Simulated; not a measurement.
The starting structures come from a database of crystals and need not be the phases stable at ambient conditions.

Crystal: CdTe (P6_3mc, wurtzite, not sure to be the ambient phase, 4 atoms a cell, 35.3 Å³ an atom); both levels run on this one cell.

Complex bands along the normal of (001) by the program (plane waves, PAW, no spin-orbit coupling). r2SCAN gives a gap of 1.20 eV and a slowest mid-gap decay of 0.082 1/Å.

### Question
What does PBE give on the same cell, and what does that do to the mid-gap tunnelling through 2 nm by the slowest-decaying state?

### Answer
Gap 0.69 eV, κ = 0.053 1/Å. By its exponential decay alone, this state's mid-gap transmission through 2 nm rises by exp(2 × 20 × (0.082 − 0.053)) = a factor of 3.2 against r2SCAN.

The program is a first-principles code.
